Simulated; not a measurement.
A structure of HfS2 on HfS2 (HfS2 octahedral (1T); facing atoms over hollows or bridges) off equilibrium:

```
CELL_PARAMETERS angstrom
      3.61773     0.00000     0.00000
     -1.80887     3.13305     0.00000
      0.00000     0.00000    27.10000
ATOMIC_POSITIONS crystal
  S  0.66667 0.33333 0.33210
  Hf 0.00000 0.00000 0.38561
  S  0.33333 0.66667 0.43911
  S  0.50000 0.00000 0.56089
  Hf 0.16667 0.33333 0.61439
  S  0.83333 0.66667 0.66790
```

These are PBE+D3(BJ) (plane waves to 420 eV, PAW) values and carry that method's errors. Scalar-relativistic, without spin–orbit coupling. Its k-point mesh 9×9×1, Fermi–Dirac width 0.01 eV. A dipole correction is on.

**Question.** What forces act on the atoms (eV/Å, in the order given)?

**Answer.** 
```tsv
atom	Fx	Fy	Fz
S1	0.000	-0.007	-0.060
Hf2	0.000	0.000	0.041
S3	0.000	-0.029	0.050
S4	0.000	0.031	-0.051
Hf5	0.000	-0.003	-0.040
S6	0.000	0.008	0.060
```
